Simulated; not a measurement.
Worked sum: energy change on adding W to slab B from W (bcc)

This concerns the energy change on adding W to slab B from W (bcc). Reaction: cell B + W (bcc) → cell A. The sign is products less reactants.

A: a slab of TiN (rock salt, Fm-3m) cut along (100), 55 atoms, square cell of 9.01 Å (81.2 Å²), symmetry P4mm, 6.1 Å thick under 16 Å of vacuum, in-plane vectors held at the crystal's; planes from bottom to top: Ti9N9 × 3 | W; added, foreign or displaced atoms, above the top plane: W bound to 1 N at 1.85 Å; partly filled levels (a metallic host or states in the gap) with PBE; against B it holds W more, on a cell with 18 atoms a plane. Spin state of A with PBE: net moment 0.9 μB a cell.

B: a slab of TiN (rock salt, Fm-3m) cut along (100), 54 atoms, square cell of 9.01 Å (81.2 Å²), symmetry P4/mmm, 4.4 Å thick under 16 Å of vacuum, in-plane vectors held at the crystal's; planes from bottom to top: Ti9N9 × 3; all atoms within 0.5 Å of the crystal's sites, so no reconstruction; partly filled levels (a metallic host or states in the gap) with PBE; spin state with PBE: no moments.

Setting: static, neutral cells (PAW) whose structures rest at the PBE level. The program runs with its default PAW set. Other levels take these structures. The lattices are those relaxed with PBE, so at other levels the solids can be strained, which adds to the spread. Larger cells are relaxed from a start prepared with the learned potential CHGNet, on a coarser mesh till forces fall under 0.03 eV/Å, which some starts already meet. A dispersion term (D3(BJ), or D4 for r2SCAN) was computed beside these levels and is taken off wherever the name lacks it. The runs are scalar-relativistic, without spin-orbit coupling. The d electrons get no Hubbard U. No search over spin orders was made beyond those shown. Cell A has symmetry P4mm and got no random move, so less symmetric positions, which may lie lower, weren't tried. The state moves with the level: A has a net moment of 1.2 μB with r2SCAN and 0.9 μB with PBE.

Total energies of the cells in eV, at zero smearing width. They compare only within one column; the weights balance every element.

```tsv
cell	atoms	weight	r2SCAN	RPBE
A: TiN(100) slab with W	55	+1	-88489.99330	-88488.80497
B: TiN(100) slab	54	−1	-78097.98607	-78096.47480
W (bcc)	1	−1	-10397.29610	-10397.55426
```

r2SCAN: (-88489.99330) − (-78097.98607) − (-10397.29610) = 5.289 eV.

RPBE: (-88488.80497) − (-78096.47480) − (-10397.55426) = 5.224 eV.

What follows from the r2SCAN value: Per mole of the reaction as written, 5.289 eV × 96.485 = 510.3 kJ.
